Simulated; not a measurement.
BeTe in the zinc blende type, held in plane at the (001) lattices named and relaxed along the normal at PBE; tensile side. Left out are strains over 5 %, unequal in-plane strains and gaps under 0.1 eV.

Levels used, each named beside its values: PBE (plane waves to 420 eV, PAW); HSE06 (plane waves to 420 eV, PAW). Geometries and values that name no level are of the first. No spin–orbit coupling; with elements this heavy it can move edges by tenths of an eV. HSE06 ran on meshes of its own (5×5×4); its edges and gaps are taken over the mesh and over extra points off it, mostly where PBE has its edges.

```csv
in-plane lattice of,in-plane strain (%),HSE06 gap (eV)
BeTe +1 %,1.010,2.59
ZnSe,1.220,2.57
GaAs,1.480,2.54
Ge,1.820,2.51
BeTe +3 %,3.010,withheld
ZnSe +2 %,3.250,2.38
```

**Question.** Fit y = a + b x to the rows shown by least squares, with x the second column and y the third, and predict the withheld row.

**Answer.** The fit gives a = 2.682 and b = -0.0933, with a root-mean-square miss of 0.002 on the rows shown. At x = 3.010 it predicts 2.40; the run gives 2.40, a miss of 0.00.
